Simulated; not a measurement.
Start of a relaxation of (Ge,Sn) alloy cell Sn3Ge5 (diamond start), prepared with a machine-learned potential:

```yaml
crystal:
  lattice:
    - [-6.10535, 6.09970, 6.09988]
    - [6.10514, -6.10401, 6.10398]
    - [6.10241, 6.10107, -6.10419]
  atoms:
    - { symbol: Ge, position: [0.98803, 0.25093, 0.74693] }
    - { symbol: Ge, position: [0.99698, 0.51100, 0.49008] }
    - { symbol: Ge, position: [0.00208, 0.74122, 0.25010] }
    - { symbol: Ge, position: [0.25797, 0.00394, 0.74800] }
    - { symbol: Sn, position: [0.00497, 0.99996, 0.01544] }
    - { symbol: Ge, position: [0.26020, 0.26182, 0.50329] }
    - { symbol: Ge, position: [0.23703, 0.49780, 0.25972] }
    - { symbol: Ge, position: [0.49908, 0.74429, 0.74864] }
    - { symbol: Ge, position: [0.24468, 0.75860, 0.01039] }
    - { symbol: Ge, position: [0.50450, 0.00014, 0.49803] }
    - { symbol: Sn, position: [0.50002, 0.25251, 0.25594] }
    - { symbol: Sn, position: [0.75707, 0.50413, 0.74694] }
    - { symbol: Sn, position: [0.50345, 0.49950, 0.99489] }
    - { symbol: Ge, position: [0.74768, 0.73741, 0.48579] }
    - { symbol: Sn, position: [0.73762, 0.98373, 0.24555] }
    - { symbol: Sn, position: [0.75822, 0.25263, 0.99993] }
    - { symbol: Sn, position: [0.24189, 0.50375, 0.00957] }
    - { symbol: Sn, position: [0.25015, 0.74883, 0.75619] }
    - { symbol: Sn, position: [0.25112, 0.00263, 0.49122] }
    - { symbol: Ge, position: [0.49913, 0.24279, 0.99830] }
    - { symbol: Ge, position: [0.25342, 0.26512, 0.26191] }
    - { symbol: Ge, position: [0.50195, 0.50306, 0.74137] }
    - { symbol: Sn, position: [0.50287, 0.74752, 0.49790] }
    - { symbol: Ge, position: [0.73740, 0.98818, 0.99008] }
    - { symbol: Ge, position: [0.48878, 0.99471, 0.25123] }
    - { symbol: Ge, position: [0.74129, 0.24362, 0.73866] }
    - { symbol: Ge, position: [0.75930, 0.50575, 0.49718] }
    - { symbol: Ge, position: [0.00182, 0.74480, 0.01409] }
    - { symbol: Ge, position: [0.76698, 0.74254, 0.25435] }
    - { symbol: Sn, position: [0.99652, 0.99568, 0.74279] }
    - { symbol: Sn, position: [0.00578, 0.26385, 0.50114] }
    - { symbol: Ge, position: [0.00201, 0.50754, 0.25435] }
```

The numbers are results of PBE (plane waves to 420 eV, PAW), not measurements. Scalar-relativistic, without spin–orbit coupling. Its k-point mesh 3×3×3, Fermi–Dirac width 0.01 eV.

Held fixed: nothing of the cell; free forces relaxed under 0.03 eV/Å.

Problem. What does it relax into, and how much energy is released?

Solution. The energy falls by 0.267 eV, and the end has space group P1.

```yaml
crystal:
  lattice:
    - [-6.09813, 6.10059, 6.10578]
    - [6.09888, -6.09868, 6.10463]
    - [6.10141, 6.10197, -6.10387]
  atoms:
    - { symbol: Ge, position: [0.98847, 0.25043, 0.74579] }
    - { symbol: Ge, position: [0.99645, 0.50968, 0.49341] }
    - { symbol: Ge, position: [0.00046, 0.74267, 0.24930] }
    - { symbol: Ge, position: [0.25995, 0.00952, 0.75461] }
    - { symbol: Sn, position: [0.00060, 0.99938, 0.01354] }
    - { symbol: Ge, position: [0.26128, 0.26687, 0.50514] }
    - { symbol: Ge, position: [0.23818, 0.49554, 0.25770] }
    - { symbol: Ge, position: [0.50417, 0.74665, 0.75277] }
    - { symbol: Ge, position: [0.24640, 0.75863, 0.01499] }
    - { symbol: Ge, position: [0.50802, 0.00384, 0.49750] }
    - { symbol: Sn, position: [0.49749, 0.25147, 0.25057] }
    - { symbol: Sn, position: [0.75634, 0.50294, 0.74696] }
    - { symbol: Sn, position: [0.50266, 0.49638, 0.99495] }
    - { symbol: Ge, position: [0.75377, 0.73976, 0.48687] }
    - { symbol: Sn, position: [0.73844, 0.98429, 0.24240] }
    - { symbol: Sn, position: [0.74851, 0.24376, 0.99447] }
    - { symbol: Sn, position: [0.23723, 0.49935, 0.00572] }
    - { symbol: Sn, position: [0.25172, 0.75462, 0.75710] }
    - { symbol: Sn, position: [0.25624, 0.00672, 0.49953] }
    - { symbol: Ge, position: [0.49359, 0.24097, 0.99167] }
    - { symbol: Ge, position: [0.24925, 0.26330, 0.26353] }
    - { symbol: Ge, position: [0.50020, 0.50407, 0.74249] }
    - { symbol: Sn, position: [0.50375, 0.74776, 0.49812] }
    - { symbol: Ge, position: [0.73690, 0.98400, 0.99044] }
    - { symbol: Ge, position: [0.48978, 0.99262, 0.25143] }
    - { symbol: Ge, position: [0.74600, 0.24084, 0.73604] }
    - { symbol: Ge, position: [0.76004, 0.50804, 0.49497] }
    - { symbol: Ge, position: [0.00625, 0.74852, 0.01481] }
    - { symbol: Ge, position: [0.76055, 0.74047, 0.25156] }
    - { symbol: Sn, position: [0.00038, 0.99959, 0.74324] }
    - { symbol: Sn, position: [0.00471, 0.26253, 0.50276] }
    - { symbol: Ge, position: [0.00223, 0.50481, 0.25560] }
```
